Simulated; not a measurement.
Consider PbTiO3 in the cubic perovskite structure (space group Pm-3m, No. 221; a = 3.9195 Å).

The values are results of Kohn–Sham DFT with the PBEsol functional, run with PAW and 420 eV plane waves, no SOC, earlier PAW set, not measurements.

Before the change:

The lattice parameter a is 3.920 Å. The valley order is Γ 1.58 eV; a point along ⟨100⟩, about 0.1 Å⁻¹ from Γ 1.58 eV; X along ⟨100⟩ 1.58 eV; a point along ⟨111⟩, about 0.7 Å⁻¹ from Γ 2.61 eV and the width of the top valence band is 1.33 eV.

One thing is altered: a negative pressure, −2 GPa.

Estimate the effect on the lattice parameter a, valley order and width of the top valence band.

The lattice parameter a increases by 0.014 Å (3.920 Å → 3.934 Å); the valley order (the lowest conduction-band minima on the path, energy above the VBM, named in the base's zone) goes from Γ 1.58 eV; a point along ⟨100⟩, about 0.1 Å⁻¹ from Γ 1.58 eV; X along ⟨100⟩ 1.58 eV; a point along ⟨111⟩, about 0.7 Å⁻¹ from Γ 2.61 eV to Γ 1.59 eV; a point along ⟨111⟩, about 0.7 Å⁻¹ from Γ 2.61 eV; the width of the top valence band shrinks by 0.035 eV to 1.30 eV.

With Pb present, leaving out spin-orbit coupling can change the band edges. The levels and masses belong to the bands next to the band gap. Load acts through the strain it causes; cell and atoms are relaxed under it. No phonon test of stability was made. All final runs are without spin polarisation. Many cubic perovskites are stable only at high temperature; tilts and polar distortions were not tested. This is not the structure that PbTiO3 has at room temperature and ambient pressure.
